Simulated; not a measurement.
Band offset of AlP/GaAs (0001) on AlP by the potential line-up, from a (0001) superlattice of 6 layers of AlP and 6 of GaAs (both in the wurtzite type), in-plane lattice that of AlP; the cell holds Al6P6Ga6As6 (AlP and GaAs held in this type, which need not be the stable form). Offsets are the edge of GaAs less that of AlP.

Levels used, each named beside its values: PBE (plane waves to 420 eV, PAW); HSE06 (plane waves to 420 eV, PAW). Geometries and values that name no level are of the first. Spin–orbit coupling is left out; PBE gaps are too small against experiment. Its k-point mesh 9×9×1, Fermi–Dirac width 0.01 eV. HSE06 ran on meshes of its own (6×6×3); its edges and gaps are taken over the mesh and over extra points off it, mostly where PBE has its edges.

```json
[
 {"quantity (eV)": "valence edge over the bulk's mean potential (HSE06)", "AlP": "2.301", "GaAs": "1.941"},
 {"quantity (eV)": "conduction edge over the same (HSE06)", "AlP": "4.981", "GaAs": "3.082"}
]
```

In the superlattice the mean electrostatic potential energy in GaAs lies +1.559 eV against that in AlP (PBE).

### Question
Work out the offsets and the type of alignment.

### Answer
Valence: 1.941 − (2.301) + (+1.559) = +1.20 eV. Conduction: 3.082 − (4.981) + (+1.559) = -0.34 eV. The junction is type I (straddling).
